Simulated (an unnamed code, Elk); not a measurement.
An unnamed-code input for a self-consistent single point of Ga (Cmce, 4 atoms in the cell) (DFT, PBE with spin-orbit coupling, plane waves, PAW files):

Unnamed-code input:
```yaml
crystal:
  lattice:
    - [2.19253500, -3.75872100, 0.00000000]
    - [2.19253500, 3.75872100, 0.00000000]
    - [0.00000000, 0.00000000, 4.50721200]
  atoms:
    - { symbol: Ga, position: [0.65570000, 0.34430000, 0.41540000] }
    - { symbol: Ga, position: [0.34430000, 0.65570000, 0.58460000] }
    - { symbol: Ga, position: [0.84430000, 0.15570000, 0.91540000] }
    - { symbol: Ga, position: [0.15570000, 0.84430000, 0.08460000] }
kpoints:
  mp_grid: { grid: [7, 7, 6] }
hamiltonian:
  xc: pbe
  pseudopotentials: { paw: { folder: ./paw }, kind: paw_fr }
magnetization:
  noncollinear: true
  spin_orbit: true
scf:
  occupations: { method: gaussian, width: 0.272 eV }
output:
  forces: true
  eigenvalues: true
  stress: true
```

**Question.** Write the same calculation as an input for Elk.

**Answer.** This is the input that was run; spellings and numerical settings could be chosen otherwise.

```
tasks
  0

xctype
  20

spinorb
  .true.

rgkmax
  7.0

lmaxi
  3

nempty
  10

stype
  0

swidth
  0.00999582

scale
  1.889726125

avec
    2.1925350000   -3.7587210000    0.0000000000
    2.1925350000    3.7587210000    0.0000000000
    0.0000000000    0.0000000000    4.5072120000

atoms
  1   : nspecies
  'Ga.in'   : spfname
  4   : natoms; atposl, bfcmt below
  0.6557000000  0.3443000000  0.4154000000    0.0 0.0 0.0
  0.3443000000  0.6557000000  0.5846000000    0.0 0.0 0.0
  0.8443000000  0.1557000000  0.9154000000    0.0 0.0 0.0
  0.1557000000  0.8443000000  0.0846000000    0.0 0.0 0.0

ngridk
  7 7 6
```

Basis settings and potentials, where a program has them, do not carry over. The requests for forces and stress are left out too: this Elk input runs only the self-consistent ground state. This input uses DFT, PBE, spin-orbit coupling in second variation, all-electron FP-LAPW, Elk's shipped species files, default APW+lo basis.

The starting cell comes from a database of computed structures (which also holds hypothetical and non-ambient phases and stackings), without a prior relaxation at this level. Its lattice was rescaled by a random factor within 2.5 % of one.
